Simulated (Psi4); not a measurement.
Psi4 1.11, BP86/def2-svp: Hf(NMe)(OMe)(NMe2) (C[N]=[Hf]([O]C)[N](C)C), 20 atoms. The geometry is a generated start, not checked to be a minimum at this level.

```
Quantity                                              Value
--------------------------  -------------------------------
task                                                 energy
method                                                 bp86
basis                                              def2-svp
memory                                                 3 GB
maxiter                                                 100
keys of the molecule block                      symmetry c1
scf_type                                       df (default)
guess                        auto, which took SAD (default)
scf_initial_accelerator                     adiis (default)
e_convergence                               1e-06 (default)
d_convergence                               1e-06 (default)
dft_radial_points                              75 (default)
dft_spherical_points                          302 (default)
effective core potentials   those of the basis set, past Kr
basis functions                                         190
grid points                                          421680
```

```xyz
20

Hf    -1.1583     0.4834    -0.6041
N      0.1002     1.0724    -1.8726
C      1.2169     0.2436    -2.2058
H      1.6759    -0.2281    -1.3104
H      0.9414    -0.5563    -2.9227
H      2.0004     0.8444    -2.6853
O     -1.0947    -1.3214    -0.1049
C     -0.4334    -2.3069    -0.8150
H     -0.7303    -3.2941    -0.4264
H     -0.6786    -2.2768    -1.8897
H      0.6577    -2.2206    -0.6933
N     -0.6290     1.5160     1.0435
C      0.7878     1.2676     1.2331
C     -1.3841     0.9020     2.1287
H      1.1268     1.6901     2.1868
H      1.0156     0.1790     1.2445
H      1.3336     1.7528     0.4190
H     -1.1854    -0.1809     2.2153
H     -1.1070     1.3682     3.0848
H     -2.4555     1.0657     1.9745
```

Charge 0 and multiplicity 1 are set for this test and not shown to be the ground state.

One run each on 2 threads. Values of diis_max_vecs tried: 3, 6, 10 (default), 20.

### Question
How does the count of SCF iterations change with diis_max_vecs, and where is it least?

### Answer
Fewest SCF iterations, within one of each other: 6 with 13, 10 (default) with 13, 20 with 12. The count rises to 73 at 3. All converge to one solution.

```tsv
diis_max_vecs	SCF iterations	end
3	73	same solution
6	13	same solution
10 (default)	13	same solution
20	12	same solution
```
